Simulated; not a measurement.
Band-edge transport in semiconductors and insulators: KNbO3 (Pm-3m) under several functionals (unnamed code with spin-orbit coupling). The PBE cell:

```
CELL_PARAMETERS angstrom
      4.02639     0.00000     0.00000
      0.00000     4.02639     0.00000
      0.00000     0.00000     4.02639
ATOMIC_POSITIONS crystal
  K  0.00000 0.00000 0.00000
  Nb 0.50000 0.50000 0.50000
  O  0.00000 0.50000 0.50000
  O  0.50000 0.00000 0.50000
  O  0.50000 0.50000 0.00000
```

```tsv
Functional	cell relaxed with	volume (Å³/atom)	band gap	electron conductivity mass	hole conductivity mass	Seebeck coefficient, n-type 1e19 cm⁻³
PBE	PBE	13.06	1.49 eV	0.48 mₑ	2.1 mₑ	-358 μV/K
PBEsol	PBEsol	12.67	1.49 eV	0.46 mₑ	2.0 mₑ	-349 μV/K
r2SCAN	r2SCAN	12.76	1.90 eV	0.50 mₑ	2.0 mₑ	-359 μV/K
```

For the band gap, PBE gives 1.49 eV and r2SCAN 1.90 eV: PBE lies 22 % below.

The PBE and r2SCAN rows stand on cells whose volumes differ by 2.3 %, so the difference holds the effect of the cell as well as that of the functional.

Masses are for dilute carriers at 300 K, harmonic means over directions unless an axis is named. Seebeck coefficients are for the stated density at 300 K, with one relaxation time for all states and whether or not that doping can be reached.

KNbO3 (Pm-3m): a high-temperature phase held by its symmetry.
